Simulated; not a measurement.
Starting structure for Cl on the 1x1 (110) surface of CoAl (cut with top plane Al + Co), one in a 1x1 cell, started at the site 'hollow Al-Al-Co'.

```xyz
9
Lattice="2.8520 0.0000 0.0000 0.0000 4.0333 0.0000 0.0000 0.0000 25.5000" Properties=species:S:1:pos:R:3 pbc="T T T"
Al     0.0000     2.0166     9.6283
Co     1.4260     0.0000     9.8004
Al     0.0000     0.0000    11.7416
Co     1.4260     2.0166    11.7526
Al     0.0000     2.0166    13.7584
Co     1.4260     0.0000    13.7474
Al     0.0000     0.0000    15.8717
Co     1.4260     2.0166    15.6996
Cl     1.4260     0.5042    17.5917
```

Calculation: PBE (plane waves to 420 eV, PAW).

Set-up: 9 atoms, 6.2 Å thick at the start under the adsorbate (thin: gaps and levels are the slab's own); mesh 10x8x1; 0.1 eV smearing; dipole correction on; 4 atoms held, the rest relaxed; held to the start's symmetry, so lower structures may exist; no spin (magnetic order not tried), no spin-orbit, no U, no dispersion correction. Held atoms (counted from 1): 1, 2, 3, 4.

**Question.** Which atoms move most when this structure relaxes, how far, and what energy is gained?

**Answer.** the energy falls by 0.23 eV. At the end it is bonded to Al + Co. In PBE it is, or lies within 0.03 eV of, the lowest of the starts that converged. Moves over a fifth of the largest (Å, atoms counted from 1):

| atom | Δx | Δy | Δz |
|---|---|---|---|
| Cl9 | 0.00 | 0.56 | 0.05 |
| Co8 | 0.00 | 0.16 | -0.05 |

Path of the relaxation:

```tsv
step	E − E_final (eV)	largest force component (eV/Å)
1	0.232	1.157
2	0.114	0.578
3	0.021	0.243
4	0.002	0.117
5	0.000	0.030
6	0.000	0.008
```
